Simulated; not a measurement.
Take Si in the diamond structure (space group Fd-3m, No. 227) as the base.

```yaml
crystal:
  lattice:
    - [0.00000, 2.73515, 2.73515]
    - [2.73515, 0.00000, 2.73515]
    - [2.73515, 2.73515, 0.00000]
  atoms:
    - { symbol: Si, position: [0.00000, 0.00000, 0.00000] }
    - { symbol: Si, position: [0.25000, 0.25000, 0.25000] }
```

Computed with plane-wave PAW DFT at the PBE level (unnamed code 420 eV), spin-orbit coupling left out.

Strains are applied to the cell and any free atomic positions relax. Valley positions are those of the lowest sampled k-point, so a step between 0.9 and 1.0 Å⁻¹ comes from the sampling and doesn't show that the valley moves.

One change was made to it. Results:

```tsv
quantity	base	after
pressure	0.00 GPa	-3.60 GPa
energy relative to the base (free energy F)	0 meV/atom	+11 meV/atom
valley order (the lowest conduction-band minima on the path, energy above the VBM, named in the base's zone)	a point along ⟨100⟩, about 1.0 Å⁻¹ from Γ 0.61 eV; L along ⟨111⟩ 1.46 eV	a point along ⟨100⟩, about 0.9 Å⁻¹ from Γ 0.69 eV; L along ⟨111⟩ 1.30 eV
```

### Question
Which of these changes matches the shifts?
A. isotropic strain +3.00 %
B. isotropic strain +1.00 %
C. isotropic strain +2.50 %
D. isotropic strain +1.50 %
E. isotropic strain +2.00 %

### Answer
D, isotropic strain +1.50 %. For comparison, the valley order in the other runs: isotropic strain +2.00 % gives a point along ⟨100⟩, about 0.9 Å⁻¹ from Γ 0.71 eV; L along ⟨111⟩ 1.25 eV; isotropic strain +2.50 % gives a point along ⟨100⟩, about 0.9 Å⁻¹ from Γ 0.73 eV; L along ⟨111⟩ 1.20 eV; isotropic strain +1.00 % gives a point along ⟨100⟩, about 1.0 Å⁻¹ from Γ 0.67 eV; L along ⟨111⟩ 1.35 eV; isotropic strain +3.00 % gives a point along ⟨100⟩, about 1.0 Å⁻¹ from Γ 0.76 eV; L along ⟨111⟩ 1.15 eV; Γ 2.14 eV.

The levels and masses belong to the bands next to the band gap. Stability against distortions was not tested.
